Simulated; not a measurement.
## What uniaxial strain ε_xx = −0.60 % does to ZnF2

Take ZnF2 in the rutile structure (space group P4_2/mnm, No. 136; a = 4.801 Å, c = 3.175 Å) as the base. Axes: x, y, z lie along a, b, c of the conventional cell.

Modification: uniaxial strain ε_xx = −0.60 %, all other strain components held at zero, atoms relaxed at fixed cell.

Computed with an electronic-structure code, PBE, PAW, cutoff 420 eV, without spin-orbit coupling. k-mesh 7×7×10 (Γ-centred); smearing 0.05 eV (Fermi–Dirac).

Shortest interatomic distance: 2.059 Å (base 2.067 Å)
Energy relative to the base (free energy F): +0.2 meV/atom
Pressure (mean of the normal stresses, compression positive): 0.55 GPa (base 0.00 GPa)
Band gap: 3.52 eV (base 3.52 eV)
Gap character: direct at Γ
Electron mass: 0.41 mₑ along z, 0.45 mₑ across (at Γ) (base 0.41 mₑ along c, 0.45 mₑ across (at Γ))
Valence-band top at Γ (three highest levels, from the VBM): 0.00, -0.25, -0.25 eV
Stress (xx, yy, zz, yz, xz, xy; compression positive): (0.68, 0.49, 0.50, 0.00, 0.00, 0.00) GPa

Final structure:

```
CELL_PARAMETERS angstrom
      4.77233     0.00000     0.00000
      0.00000     4.80114     0.00000
      0.00000     0.00000     3.17490
ATOMIC_POSITIONS crystal
  Zn 0.00000 0.00000 0.00000
  Zn 0.50000 0.50000 0.50000
  F  0.30341 0.30487 0.00000
  F  0.80341 0.19513 0.50000
  F  0.19659 0.80487 0.50000
  F  0.69659 0.69513 0.00000
```

Masses are band curvatures over ±0.01 Å⁻¹ around the edge. No phonon test of stability was made. k-point labels follow each cell's own Brillouin zone.
